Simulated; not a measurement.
Output of an unnamed-code run (abridged):

```
WARN dft: RAYON_NUM_THREADS=1 ignored (pool sized by the plan → 1); use --threads N
Pseudopotentials: kind: paw
Pseudopotential: Zn, paw, valence charge 12
Pseudopotential: F, paw, valence charge 7
Crystal: 6 atoms, lattice volume = 68.110 Å³
Basis set: ecut = 420 eV, 1323 PW (Γ), exchange–correlation on 64×64×48 points (8 copies of the dense FFT grid, shifted against one another)
Bands: 32, of which v1, the nominal top of the filled ones, is band 26 counted from 1 (25 counted from 0)
Symmetry: 4 space group operations
Space group: Cmm2 (ITA 35), of the structure as read, at distance tolerance 4.1e-5 Å
k-points: 45 of 200 (time reversal used)
Initial density: superposition of atomic densities (neutral atoms: chi_scale 0, normalization atom), corrected by the library's trained network
Initial wavefunctions: pseudopotential atomic-orbital guess
Eigensolver: davidson
Functional: x = pbe(κ = 0.804, μ = 0.2195149727645171), c = pbe(β = 0.06672455060314922)
SCF iter   1: F=—  HF=-9874.060709 eV  |F-HF|=—  |Δ(HF+E_count)|=         —  Δρ=9.09e-4  dr2=1.74e-4  ethr=1.77e-3  ⟨swp⟩=6.3  Hψ=6350  notcnv=0
all-band conjugate gradients solve this SCF's bands
preconditioner: auto → Resta (q_TF=auto, 2.608 Å⁻¹)
SCF iter   2: F=—  HF=-9874.061632 eV  |F-HF|=—  |Δ(HF+E_count)|=   9.23e-4  Δρ=4.60e-4  dr2=5.41e-5  ethr=3.34e-7  ⟨swp⟩=2.6  Hψ=3416  notcnv=0  defer=84
SCF iter   3: F=—  HF=-9874.061709 eV  |F-HF|=—  |Δ(HF+E_count)|=   7.64e-5  Δρ=2.39e-4  dr2=1.46e-5  ethr=1.04e-7  ⟨swp⟩=2.1  Hψ=2292  notcnv=0  defer=84
SCF iter   4: F=—  HF=-9874.061776 eV  |F-HF|=—  |Δ(HF+E_count)|=   6.75e-5  Δρ=5.93e-5  dr2=2.06e-6  ethr=2.81e-8  ⟨swp⟩=2.0  Hψ=2392  notcnv=0  defer=84
SCF iter   5: F=—  HF=-9874.061778 eV  |F-HF|=—  |Δ(HF+E_count)|=   1.41e-6  Δρ=3.38e-5  dr2=5.10e-7  ethr=3.97e-9  ⟨swp⟩=2.0  Hψ=2346  notcnv=0  defer=84
SCF iter   6: F=-9874.061778 eV  HF=-9874.061778 eV  |F-HF|=6.91e-8  |Δ(HF+E_count)|=   3.47e-9  Δρ=9.30e-6  dr2=4.02e-8  ethr=1.92e-10  ⟨swp⟩=5.9  Hψ=6627  notcnv=0
SCF 1 converged in 6 iterations: F = -9874.061778 eV  dr2 = 4.02e-8
SCF converged after 6 iterations
Free energy (F): -9874.061778 eV
Harris-Foulkes:  -9874.061778 eV  (|F-HF|=6.91e-8)
Internal energy: -9874.061778 eV  (E = F + TS)
E sigma→0 (E₀):  -9874.061778 eV
Fermi energy:    5.843065 eV
--- Per-component energies (eV) ---
  E_band       = -91.761750
  E_kinetic    = 1089.448694
  E_local      = -5729.728396  (includes V_loc(G=0)·N_el)
  E_nonlocal   = 1544.750130
  E_hartree    = 2301.665761
  E_xc         = -589.244137
  E_vxc        = -507.813992  (∫ρ·V_xc dr)
  E_paw        = -4478.040492  (= ΣΔE_a)
  E_vpaw       = -1091.759852  (= ΣTr[D̂ρ^β])
  E_aug_tail   = 0.007600  (compensation charges beyond the density's cutoff)
  E_ewald      = -4012.920937
  E_smearing   = -0.000000  (= −TS)
  E_closure    = 0.000000  (closes the sum)
  Σ components = -9874.061778   (vs F -9874.061778, Δ=0.00e0)
--- Forces (eV/Å), atoms counted from 1 ---
  atom   1  Zn     0.00000000     0.00000000    -0.44584623
  atom   2  Zn     0.00000000    -0.00000000     0.00392680
  atom   3  F     -0.03233157    -0.03233157    -0.00797992
  atom   4  F     -0.05238433     0.05238433     0.22892756
  atom   5  F      0.05238433    -0.05238433     0.22892756
  atom   6  F      0.03233157     0.03233157    -0.00797992
  max |Σ_I F_I| component: 2.42e-5 eV/Å
--- Stress (GPa, compression-positive) ---
        8.152103      -0.114202      -0.000000
       -0.114202       8.152103      -0.000000
       -0.000000      -0.000000       9.314447
  P = ⅓ Tr σ = 8.5396 GPa (85.396 kbar)
  The stress holds the Pulay correction. Without it, at fixed plane waves, as pw.x and ABINIT print it: P = 7.6769 GPa
--- Band table (eV; the first three rows and the last of 45) ---
  k-point 0: bands = ["-17.9822", "-17.1821", "-17.1747", "-17.1342", "-2.3488", "-1.4511", "-0.6630", "-0.6483", "-0.6217", "0.5322", "0.5372", "0.6463", "0.9117", "0.9764", "1.0115", "1.0215", "1.0816", "1.4834", "1.9238", "2.3630", "2.4159", [...]
  k-point 1: bands = ["-17.9287", "-17.1747", "-17.1674", "-17.1412", "-2.2225", "-1.3999", "-0.6979", "-0.6846", "-0.5273", "0.2421", "0.6634", "0.6635", "0.7692", "0.9163", "0.9280", "0.9771", "1.0722", "1.6325", "1.8205", "2.3448", "2.4444", [...]
  k-point 2: bands = ["-17.7836", "-17.1733", "-17.1568", "-17.1494", "-1.8786", "-1.2766", "-0.6995", "-0.6879", "-0.3761", "-0.2606", "0.2617", "0.6294", "0.6345", "0.9289", "0.9400", "0.9531", "1.0586", "1.3651", "2.1665", "2.2961", "2.4811", [...]
  k-point 44: bands = ["-17.3523", "-17.3474", "-17.1789", "-17.1587", "-1.5982", "-1.5077", "-0.9112", "-0.7683", "-0.5998", "-0.3089", "-0.1577", "-0.1203", "0.7190", "0.7735", "1.1237", "1.1308", "1.3146", "1.3905", "2.2406", "2.3071", "2.4380", [...]
```

The structure:

```
CELL_PARAMETERS angstrom
      4.67650     0.00000     0.00000
      0.00000     4.67650     0.00000
      0.00000     0.00000     3.11435
ATOMIC_POSITIONS crystal
  Zn 0.00000 0.00000 0.01605
  Zn 0.50000 0.50000 0.50000
  F  0.30300 0.30300 0.00000
  F  0.80300 0.19700 0.50000
  F  0.19700 0.80300 0.50000
  F  0.69700 0.69700 0.00000
```

Task: Reconstruct the input of this run.

Result: Other spellings and defaults could give the same log, and not every line can be read from it. The input that was run (DFT, PBE, plane waves, default PAW files):

Unnamed-code input:
```yaml
# ZnF2
crystal:
  lattice:
    - [4.676500, 0.000000, 0.000000]
    - [0.000000, 4.676500, 0.000000]
    - [0.000000, 0.000000, 3.114350]
  atoms:
    - { symbol: Zn, position: [0.000000, 0.000000, 0.016055] }
    - { symbol: Zn, position: [0.500000, 0.500000, 0.500000] }
    - { symbol: F, position: [0.303000, 0.303000, 0.000000] }
    - { symbol: F, position: [0.803000, 0.197000, 0.500000] }
    - { symbol: F, position: [0.197000, 0.803000, 0.500000] }
    - { symbol: F, position: [0.697000, 0.697000, 0.000000] }
basis:
  ecutwfc: 420.0
kpoints:
  mp_grid:
    grid: [5, 5, 8]
hamiltonian:
  xc: pbe
  pseudopotentials:
    kind: paw
scf:
  occupations:
    method: fermi_dirac
    width: 0.01
output:
  forces: true
  eigenvalues: true
  stress: true
```

The starting cell has typed, rounded lattice constants, without a prior relaxation at this level. Its lattice was rescaled by up to half a per cent. One atom was moved a little off its site on purpose. With a pressure of about 9 GPa the cell is away from its equilibrium volume at this level. The unnamed code's pressure includes its estimate of the finite-basis (Pulay) stress. Without the estimate this run gives 7.68 GPa.

The unnamed code is a first-principles code.
